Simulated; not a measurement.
## F on the 1x1 (111) surface of fcc Cu, one in a 2x1 cell, started at the site 'bridge Cu-Cu (span 2.6 Å)'

Method: PBE (plane waves to 420 eV, PAW).

Model: 9-atom slab, 6.2 Å thick at the start under the adsorbate (thin: gaps and levels are the slab's own), 6x12x1 mesh, Fermi-Dirac 0.1 eV, dipole correction, 4 atoms held, the rest relaxed; symmetry of the start imposed; no spin, no spin-orbit, no U, no dispersion correction. At the end it is bonded to 3 Cu. In PBE it is, or lies within 0.03 eV of, the lowest of the starts that converged.

```yaml
adsorption energy against ½ F2(g): -2.52 eV
work_function_of_the_top_face: 6.71 eV
change_of_the_work_function: 1.94 eV
change_of_the_step_from_the_bottom_to_the_top_vacuum_level_against_the_clean_slab: 1.91 eV
energy_released_by_relaxation: 0.33 eV
height of the binding atom over the mean of the host atoms within 0.3 Å of the top one: 1.390 Å
nearest_host_atoms_of_the_binding_atom: one Cu at 1.97 Å, two Cu at 2.09 Å (periodic images of each other)
largest_move_of_a_host_atom: 0.07 Å
note: the adsorbate left its starting site by 0.9 Å
cost: very roughly 5 core-minutes
```

A negative adsorption energy means that the adsorbate is more stable on the surface than in its reference.
